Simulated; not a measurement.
System: O vacancy in theta Al2O3 (neutral cell). Method: PBE, PAW (plane waves to 420 eV).

120-site cell at the relaxed PBE lattice, the Γ point alone, smearing 0.01 eV, spin-restricted, no finite-size correction. Energies are static. The host's phase is taken as given; its stability against other phases was not computed. The charge state is imposed; whether it is stable for some Fermi level was not computed. Forms of the defect that were not tried may lie lower. The start lies 0.29 eV above the lowest site run (PBE).

Barriers: single points on a 2×2×2 k-point mesh shifted by half a step at the bands' geometries (they differ from the bands' own by up to 0.34 eV, and are uncertain by about as much).

The step: a nearby O atom hops onto the vacant site; the atom moves 2.79 Å along (0.15, -0.49, 0.36) of the unit cell; the moving atom starts with neighbours Al at 1.77, Al at 1.81, Al at 1.89 Å and ends with Al at 1.80, 2 Al at 1.88 Å.

Problem. What is the computed migration barrier of this step (PBE, PAW)?

Solution. 3.74 eV forward and 4.03 eV backward. At the saddle the moving atom has neighbours Al at 1.69, Al at 1.92, Al at 1.96 Å. The saddle point's order was not checked.
